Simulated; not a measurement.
**Li on the 1x1 (111) surface of fcc Pt, one in a 1x1 cell, started at the site 'bridge Pt-Pt (span 2.8 Å)'**

Method: PBE (plane waves to 420 eV, PAW).

Model: 5-atom slab, 6.9 Å thick at the start under the adsorbate (thin: gaps and levels are the slab's own), 12x12x1 mesh, Fermi-Dirac 0.1 eV, dipole correction, 2 atoms held, the rest relaxed; start symmetry kept, larger cells not searched; no spin, no spin-orbit, no U, no dispersion correction. At the end it is bonded to 3 Pt. In PBE it is, or lies within 0.03 eV of, the lowest of the starts that converged.

| Item | Result |
|---|---|
| adsorption energy against an atom of bcc Li | -0.98 eV |
| work function of the top face | 3.39 eV |
| change of the work function | -2.29 eV |
| change of the step from the bottom to the top vacuum level, against the clean slab | -2.28 eV |
| energy released by relaxation | 0.22 eV |
| height of the binding atom over the mean of the host atoms within 0.3 Å of the top one | 1.946 Å |
| distance from the binding atom to the nearest Pt in each of the top three Pt layers, from the top down | 2.53 Å, 4.31 Å, 6.80 Å |
| largest move of a host atom | 0.09 Å |
| note | in the relaxation the adsorbate left its starting site by 0.8 Å |
| cost | very roughly 4 core-minutes |

A negative adsorption energy means that the adsorbate is more stable on the surface than in its reference.
